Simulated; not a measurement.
Rutile FeF2 was calculated with PBE-D4 (PAW).

Settings: plane-wave cutoff 520 eV, 12×12×16 k mesh (along the axes of the cell as run), Fermi–Dirac smearing 0.05 eV, spin-polarised with parallel moments, scalar-relativistic PAW data made under PBE.

Computed at the level's own relaxed cell.

Question: Predict the equilibrium lattice constant a, bulk modulus, lattice parameter c, band gap and Γ–Γ gap.

Answer: 
equilibrium lattice constant a: 4.693 Å
bulk modulus: 99.9 GPa
lattice parameter c: 3.365 Å
band gap: 0.25 eV (on the SCF k mesh)
Γ–Γ gap: 0.72 eV

Measured, for comparison: band gap 3.4 eV (temperature not stated, no zero-point or thermal correction; as tabulated in Kim et al. (2020), doi:10.1038/s41597-020-00723-8). Computed (rounded) less measured: band gap -3.15 eV.

Note: the magnetic order was assumed, not searched for or taken from measurement; the relaxation could not lower the start's symmetry, so the cell can be a saddle point above a distorted one; without U or exact exchange, gaps and moments of open d shells tend to come out too small; the bulk modulus comes from volumes at which shape and atoms were relaxed.

Static lattice: no zero-point or thermal effects.

The program is an electronic-structure code.
